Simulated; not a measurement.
# PtSe2 (√7×√7) on MoSe2 (3×3), twisted by 160.9° (MoSe2 trigonal-prismatic (1H); PtSe2 octahedral (1T); layers strained to one cell)

Level of theory: PBE+D3(BJ) (plane waves to 420 eV, PAW). Spin–orbit coupling is left out; the runs are not spin-polarised; PBE gaps are too small against experiment. Its k-point mesh 3×3×1, Fermi–Dirac width 0.01 eV. A dipole correction is on.

- gap between facing atomic planes: 3.19 Å
- step of the vacuum level across the stack (top less bottom): +0.10 eV
- in-plane strain of PtSe2 against the same sheet relaxed alone: +0.4 %
- interaction energy of the frozen layers: -25.8 meV/Å²
- interaction energy without the D3 term at this geometry: +5.4 meV/Å²
- PBE gap over the mesh and listed points off it: 1.04 eV
- valence and conduction edges under the vacuum level of the lower face: 5.19 and 4.15 eV
- valence and conduction offsets, upper less lower, from the shift of the potential inside the sheets: -0.33 and -0.43 eV
- pair of offsets from the separate layers' vacuum levels: -0.41 and -0.52 eV
- alignment: type II (staggered)

```yaml
crystal:
  lattice:
    - [9.84684, 0.00000, 0.00000]
    - [-4.92342, 8.52762, 0.00000]
    - [0.00000, 0.00000, 27.16000]
  atoms:
    - { symbol: Se, position: [0.22129, 0.10982, 0.33087] }
    - { symbol: Se, position: [0.22202, 0.44435, 0.33106] }
    - { symbol: Se, position: [0.22233, 0.77798, 0.33106] }
    - { symbol: Se, position: [0.55619, 0.11032, 0.33054] }
    - { symbol: Se, position: [0.55412, 0.44381, 0.33054] }
    - { symbol: Se, position: [0.55565, 0.77767, 0.33106] }
    - { symbol: Se, position: [0.89018, 0.11147, 0.33087] }
    - { symbol: Se, position: [0.88968, 0.44588, 0.33054] }
    - { symbol: Se, position: [0.88853, 0.77871, 0.33087] }
    - { symbol: Mo, position: [0.11184, 0.22221, 0.39277] }
    - { symbol: Mo, position: [0.11136, 0.55616, 0.39266] }
    - { symbol: Mo, position: [0.11037, 0.88816, 0.39277] }
    - { symbol: Mo, position: [0.44411, 0.22078, 0.39203] }
    - { symbol: Mo, position: [0.44384, 0.55521, 0.39266] }
    - { symbol: Mo, position: [0.44479, 0.88864, 0.39266] }
    - { symbol: Mo, position: [0.77922, 0.22333, 0.39203] }
    - { symbol: Mo, position: [0.77667, 0.55589, 0.39203] }
    - { symbol: Mo, position: [0.77779, 0.88963, 0.39277] }
    - { symbol: Se, position: [0.22290, 0.10984, 0.45434] }
    - { symbol: Se, position: [0.22192, 0.44440, 0.45460] }
    - { symbol: Se, position: [0.22248, 0.77808, 0.45460] }
    - { symbol: Se, position: [0.55811, 0.11196, 0.45338] }
    - { symbol: Se, position: [0.55385, 0.44189, 0.45338] }
    - { symbol: Se, position: [0.55560, 0.77752, 0.45460] }
    - { symbol: Se, position: [0.89016, 0.11306, 0.45434] }
    - { symbol: Se, position: [0.88804, 0.44615, 0.45338] }
    - { symbol: Se, position: [0.88694, 0.77710, 0.45434] }
    - { symbol: Se, position: [0.75982, 0.95046, 0.57210] }
    - { symbol: Se, position: [0.90605, 0.37977, 0.57297] }
    - { symbol: Se, position: [0.04954, 0.80936, 0.57210] }
    - { symbol: Se, position: [0.19064, 0.24018, 0.57210] }
    - { symbol: Se, position: [0.33333, 0.66667, 0.57286] }
    - { symbol: Se, position: [0.47372, 0.09395, 0.57297] }
    - { symbol: Se, position: [0.62023, 0.52628, 0.57297] }
    - { symbol: Pt, position: [0.00000, 0.00000, 0.61976] }
    - { symbol: Pt, position: [0.14313, 0.42844, 0.62130] }
    - { symbol: Pt, position: [0.28531, 0.85687, 0.62130] }
    - { symbol: Pt, position: [0.42838, 0.28627, 0.62059] }
    - { symbol: Pt, position: [0.57156, 0.71469, 0.62130] }
    - { symbol: Pt, position: [0.71373, 0.14211, 0.62059] }
    - { symbol: Pt, position: [0.85789, 0.57162, 0.62059] }
    - { symbol: Se, position: [0.81130, 0.76301, 0.66894] }
    - { symbol: Se, position: [0.95171, 0.18870, 0.66894] }
    - { symbol: Se, position: [0.09473, 0.61860, 0.66981] }
    - { symbol: Se, position: [0.23699, 0.04829, 0.66894] }
    - { symbol: Se, position: [0.38140, 0.47613, 0.66981] }
    - { symbol: Se, position: [0.52387, 0.90527, 0.66981] }
    - { symbol: Se, position: [0.66667, 0.33333, 0.66901] }
```
